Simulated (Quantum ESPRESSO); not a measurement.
**Worked example: self-consistent single point of K (Im-3m, 1 atom in the cell) in Quantum ESPRESSO**

Computed with PBEsol, PseudoDojo standard norm-conserving (PBESOL) pseudopotentials (plane waves; Quantum ESPRESSO 7.5).

Input:

```fortran
&control
   calculation = 'scf'
   prefix = 'k'
   outdir = './tmp/'
   pseudo_dir = './'
   verbosity = 'high'
   tprnfor = .true.
   tstress = .true.
/
&system
   ibrav = 3
   celldm(1) = 10.1952992095
   nat = 1
   ntyp = 1
   ecutwfc = 75
   occupations = 'smearing'
   smearing = 'gauss'
   degauss = 0.0036749
/
&electrons
   conv_thr = 1.0d-10
   mixing_beta = 0.5
/
ATOMIC_SPECIES
K     39.0983  K.upf
ATOMIC_POSITIONS crystal
K     0.0000000000    0.0000000000    0.0000000000
K_POINTS automatic
11 11 11  0 0 0
```

Output, abridged:

```
     G-vector sticks info
     --------------------
     sticks:   dense  smooth     PW     G-vecs:    dense   smooth      PW
     Sum        1755    1755    487                46361    46361    7011

     bravais-lattice index     =            3
     lattice parameter (alat)  =      10.1953  a.u.
     unit-cell volume          =     529.8707 (a.u.)^3
     number of atoms/cell      =            1
     number of atomic types    =            1
     number of electrons       =         9.00
     number of Kohn-Sham states=            9
     kinetic-energy cutoff     =      75.0000  Ry
     charge density cutoff     =     300.0000  Ry
     scf convergence threshold =      1.0E-10
     mixing beta               =       0.5000
     number of iterations used =            8  plain     mixing
     Exchange-correlation= PBESOL
                           (   1   4  10   8   0   0   0)

     crystal axes: (cart. coord. in units of alat)
               a(1) = (   0.500000   0.500000   0.500000 )
               a(2) = (  -0.500000   0.500000   0.500000 )
               a(3) = (  -0.500000  -0.500000   0.500000 )

     reciprocal axes: (cart. coord. in units 2 pi/alat)
               b(1) = (  1.000000  0.000000  1.000000 )
               b(2) = ( -1.000000  1.000000  0.000000 )
               b(3) = (  0.000000 -1.000000  1.000000 )

     ./K.upf
     Pseudo is Norm-conserving + core correction, Zval =  9.0
     Using radial grid of 2250 points,  6 beta functions with:

     atomic species   valence    mass     pseudopotential
     K                 9.00    39.09830     K ( 1.00)

     48 Sym. Ops., with inversion, found

     point group O_h (m-3m)
     there are 10 classes
   Cartesian axes

     site n.     atom                  positions (alat units)
         1        K      tau(   1) = (   0.0000000   0.0000000   0.0000000  )

   Crystallographic axes

     site n.     atom                  positions (cryst. coord.)
         1        K      tau(   1) = (  0.0000000  0.0000000  0.0000000  )

     number of k points=    56  Gaussian smearing, width (Ry)=  0.0037
                       cart. coord. in units 2pi/alat
        k(    1) = (   0.0000000   0.0000000   0.0000000), wk =   0.0015026
        k(    2) = (   0.0000000  -0.0909091   0.0909091), wk =   0.0180316
        k(    3) = (   0.0000000  -0.1818182   0.1818182), wk =   0.0180316
   [... 53 lines left out ...]

     Dense  grid:    46361 G-vectors     FFT dimensions: (  50,  50,  50)

     Initial potential from superposition of free atoms

     starting charge       8.9810, renormalised to       9.0000

     Self-consistent Calculation

     iteration #  1     ecut=    75.00 Ry     beta= 0.50
     Davidson diagonalization with overlap

---- Real-time Memory Report at c_bands before calling an iterative solver
           106 MiB given to the printing process from OS
            75 MiB allocation reported by mallinfo(arena+hblkhd)
------------------
     ethr =  1.00E-02,  avg # of iterations =  8.5

     Threshold (ethr) on eigenvalues was too large:
     Diagonalizing with lowered threshold

     Davidson diagonalization with overlap

---- Real-time Memory Report at c_bands before calling an iterative solver
           110 MiB given to the printing process from OS
            80 MiB allocation reported by mallinfo(arena+hblkhd)
------------------
     c_bands:  2 eigenvalues not converged
     c_bands:  1 eigenvalues not converged
     c_bands:  1 eigenvalues not converged
     ethr =  1.46E-05,  avg # of iterations = 12.0

     total energy              =     -59.99308007 Ry
     estimated scf accuracy    <       0.00128775 Ry

     iteration #  2     ecut=    75.00 Ry     beta= 0.50
     Davidson diagonalization with overlap

---- Real-time Memory Report at c_bands before calling an iterative solver
           124 MiB given to the printing process from OS
            94 MiB allocation reported by mallinfo(arena+hblkhd)
------------------
     ethr =  1.43E-05,  avg # of iterations =  2.3

     total energy              =     -59.99319742 Ry
     estimated scf accuracy    <       0.00016975 Ry

     iteration #  3     ecut=    75.00 Ry     beta= 0.50
     Davidson diagonalization with overlap

---- Real-time Memory Report at c_bands before calling an iterative solver
           126 MiB given to the printing process from OS
            95 MiB allocation reported by mallinfo(arena+hblkhd)
------------------
     c_bands:  1 eigenvalues not converged
     c_bands:  1 eigenvalues not converged
     ethr =  1.89E-06,  avg # of iterations =  7.8

     total energy              =     -59.99321148 Ry
     estimated scf accuracy    <       0.00001986 Ry

     iteration #  4     ecut=    75.00 Ry     beta= 0.50
     Davidson diagonalization with overlap

---- Real-time Memory Report at c_bands before calling an iterative solver
           126 MiB given to the printing process from OS
            97 MiB allocation reported by mallinfo(arena+hblkhd)
------------------
     ethr =  2.21E-07,  avg # of iterations =  1.7

     total energy              =     -59.99321240 Ry
     estimated scf accuracy    <       0.00000005 Ry

     iteration #  5     ecut=    75.00 Ry     beta= 0.50
     Davidson diagonalization with overlap

---- Real-time Memory Report at c_bands before calling an iterative solver
           128 MiB given to the printing process from OS
            98 MiB allocation reported by mallinfo(arena+hblkhd)
------------------
     ethr =  5.13E-10,  avg # of iterations =  4.5

     total energy              =     -59.99321256 Ry
     estimated scf accuracy    <          9.7E-10 Ry

     iteration #  6     ecut=    75.00 Ry     beta= 0.50
     Davidson diagonalization with overlap

---- Real-time Memory Report at c_bands before calling an iterative solver
           130 MiB given to the printing process from OS
           100 MiB allocation reported by mallinfo(arena+hblkhd)
------------------
     ethr =  1.08E-11,  avg # of iterations =  3.2

     End of self-consistent calculation

          k = 0.0000 0.0000 0.0000 (  5775 PWs)   bands (ev):

   -30.5447 -14.0592 -14.0592 -14.0592  -0.5686   5.7194   5.7194   5.7194
     6.5877

     occupation numbers
     1.0000   1.0000   1.0000   1.0000   1.0000   0.0000   0.0000   0.0000
     0.0000

          k = 0.0000-0.0909 0.0909 (  5800 PWs)   bands (ev):

   -30.5444 -14.0636 -14.0607 -14.0592  -0.4712   5.5618   5.5912   5.7934
     6.4200

     occupation numbers
     1.0000   1.0000   1.0000   1.0000   1.0000   0.0000   0.0000   0.0000
     0.0000

   [... 54 blocks of this kind left out ...]

     the Fermi energy is     1.5128 ev

!    total energy              =     -59.99321256 Ry
     estimated scf accuracy    <          6.1E-11 Ry
     smearing contrib. (-TS)   =      -0.00005694 Ry
     internal energy E=F+TS    =     -59.99315563 Ry

     The total energy is F=E-TS. E is the sum of the following terms:
     one-electron contribution =     -38.01262512 Ry
     hartree contribution      =      19.49465922 Ry
     xc contribution           =     -12.56206973 Ry
     ewald contribution        =     -28.91311999 Ry

     convergence has been achieved in   6 iterations

     Forces acting on atoms (cartesian axes, Ry/au):

     atom    1 type  1   force =     0.00000000    0.00000000    0.00000000

     Total force =     0.000000     Total SCF correction =     0.000000

          total   stress  (Ry/bohr**3)                   (kbar)     P=       -3.20
  -0.00002178   0.00000000  -0.00000000           -3.20        0.00       -0.00
   0.00000000  -0.00002178   0.00000000            0.00       -3.20        0.00
  -0.00000000   0.00000000  -0.00002178           -0.00        0.00       -3.20

   JOB DONE.
```

The run converged in 6 iterations.

The starting cell comes from a database of computed structures (which also holds hypothetical and non-ambient phases and stackings), without a prior relaxation at this level.

Cost on one core of a shared machine: roughly 50 s.
